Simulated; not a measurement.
## A self-consistent single point of MgSe (Fm-3m, 2 atoms in the cell) with the unnamed code

Method: PBE (plane waves, PAW; the unnamed code).

Input as run:

Unnamed-code input:
```yaml
crystal:
  lattice:
    - [0.00000000, 2.73000000, 2.73000000]
    - [2.73000000, 0.00000000, 2.73000000]
    - [2.73000000, 2.73000000, 0.00000000]
  atoms:
    - { symbol: Mg, position: [0.00000000, 0.00000000, 0.00000000] }
    - { symbol: Se, position: [0.50000000, 0.50000000, 0.50000000] }
basis:
  ecutwfc: 420.0
kpoints:
  mp_grid: { grid: [8, 8, 8] }
hamiltonian:
  xc: pbe
  pseudopotentials: { kind: paw }
scf:
  occupations: { method: fermi_dirac, width: 0.01 }
output:
  forces: true
  eigenvalues: true
  stress: true
```

Output, abridged:

```
WARN dft: RAYON_NUM_THREADS=1 ignored (pool sized by the plan → 1); use --threads N
Pseudopotentials: kind: paw
Pseudopotential: Mg, paw, valence charge 10
Pseudopotential: Se, paw, valence charge 16
Crystal: 2 atoms, lattice volume = 40.693 Å³
Basis set: ecut = 420 eV, 821 PW (Γ), exchange–correlation on 54×54×54 points (8 copies of the dense FFT grid, shifted against one another)
Bands: 17, of which v1, the nominal top of the filled ones, is band 13 counted from 1 (12 counted from 0)
Symmetry: 48 space group operations
Space group: Fm-3m (ITA 225), of the structure as read, at distance tolerance 3.4e-5 Å
k-points: 29 of 512
Initial density: superposition of atomic densities (neutral atoms: chi_scale 0, normalization atom), corrected by the library's trained network
Initial wavefunctions: pseudopotential atomic-orbital guess
Eigensolver: davidson
Functional: x = pbe(κ = 0.804, μ = 0.2195149727645171), c = pbe(β = 0.06672455060314922)
SCF iter   1: F=—  HF=-7395.357734 eV  |F-HF|=—  |Δ(HF+E_count)|=         —  Δρ=7.11e-4  dr2=2.31e-4  ethr=1.77e-3  ⟨swp⟩=6.1  Hψ=2377  notcnv=0
all-band conjugate gradients solve this SCF's bands
preconditioner: auto → none
SCF iter   2: F=—  HF=-7395.357724 eV  |F-HF|=—  |Δ(HF+E_count)|=   1.07e-5  Δρ=5.32e-4  dr2=1.79e-4  ethr=8.90e-7  ⟨swp⟩=2.9  Hψ=1190  notcnv=0
SCF iter   3: F=—  HF=-7395.357706 eV  |F-HF|=—  |Δ(HF+E_count)|=   1.71e-5  Δρ=2.52e-4  dr2=2.88e-5  ethr=6.89e-7  ⟨swp⟩=2.0  Hψ=725  notcnv=0
SCF iter   4: F=—  HF=-7395.357709 eV  |F-HF|=—  |Δ(HF+E_count)|=   2.69e-6  Δρ=9.54e-5  dr2=4.13e-6  ethr=1.11e-7  ⟨swp⟩=2.1  Hψ=815  notcnv=0
SCF iter   5: F=—  HF=-7395.357708 eV  |F-HF|=—  |Δ(HF+E_count)|=   1.01e-6  Δρ=3.11e-5  dr2=5.21e-7  ethr=1.59e-8  ⟨swp⟩=2.0  Hψ=575  notcnv=0
SCF iter   6: F=-7395.357708 eV  HF=-7395.357708 eV  |F-HF|=4.82e-8  |Δ(HF+E_count)|=   1.90e-7  Δρ=9.06e-6  dr2=5.33e-8  ethr=3.85e-10  ⟨swp⟩=3.0  Hψ=1870  notcnv=0
SCF 1 converged in 6 iterations: F = -7395.357708 eV  dr2 = 5.33e-8
SCF converged after 6 iterations
Free energy (F): -7395.357708 eV
Harris-Foulkes:  -7395.357708 eV  (|F-HF|=4.82e-8)
Internal energy: -7395.357708 eV  (E = F + TS)
E sigma→0 (E₀):  -7395.357708 eV
Fermi energy:    8.609502 eV
--- Per-component energies (eV) ---
  E_band       = -702.135518
  E_kinetic    = 196.961970
  E_local      = -3829.654796  (includes V_loc(G=0)·N_el)
  E_nonlocal   = -501.510783
  E_hartree    = 1689.236228
  E_xc         = -134.796698
  E_vxc        = -137.743639  (∫ρ·V_xc dr)
  E_paw        = -2203.447988  (= ΣΔE_a)
  E_vpaw       = 191.349401  (= ΣTr[D̂ρ^β])
  E_aug_tail   = -0.000604  (compensation charges beyond the density's cutoff)
  E_ewald      = -2612.145036
  E_smearing   = -0.000000  (= −TS)
  E_closure    = -0.000000  (closes the sum)
  Σ components = -7395.357708   (vs F -7395.357708, Δ=0.00e0)
--- Forces (eV/Å), atoms counted from 1 ---
  atom   1  Mg    -0.00000000     0.00000000     0.00000000
  atom   2  Se     0.00000000    -0.00000000     0.00000000
  max |Σ_I F_I| component: 1.69e-29 eV/Å
--- Stress (GPa, compression-positive) ---
        1.692902       0.000000       0.000000
       -0.000000       1.692902      -0.000000
       -0.000000      -0.000000       1.692902
  P = ⅓ Tr σ = 1.6929 GPa (16.929 kbar)
  The stress holds the Pulay correction. Without it, at fixed plane waves, as pw.x and ABINIT print it: P = 1.6859 GPa
--- Band table (eV; the first three rows and the last of 29) ---
  k-point 0: bands = ["-67.6486", "-38.4948", "-38.4948", "-38.4887", "-38.4887", "-38.4887", "-34.4012", "-34.4012", "-34.4012", "-5.2171", "7.7012", "7.7012", "7.7012", "10.2755", "15.1275", "15.1275", "15.1275"]
  k-point 1: bands = ["-67.6486", "-38.4949", "-38.4949", "-38.4887", "-38.4886", "-38.4886", "-34.4017", "-34.4012", "-34.4012", "-5.0849", "6.4890", "7.6013", "7.6013", "11.2412", "14.8087", "15.3509", "15.3509"]
  k-point 2: bands = ["-67.6485", "-38.4949", "-38.4949", "-38.4886", "-38.4885", "-38.4885", "-34.4029", "-34.4012", "-34.4012", "-4.7309", "4.7046", "7.3849", "7.3849", "11.8177", "14.7851", "14.7851", "15.4534"]
  k-point 28: bands = ["-67.6484", "-38.4949", "-38.4948", "-38.4884", "-38.4884", "-38.4880", "-34.4033", "-34.4033", "-34.4023", "-3.7561", "4.4127", "4.4127", "5.1695", "12.2378", "14.6851", "15.2714", "15.2714"]
```

The run converged in 6 iterations.

The starting cell has typed, rounded lattice constants, without a prior relaxation at this level. The unnamed code's pressure includes its estimate of the finite-basis (Pulay) stress.
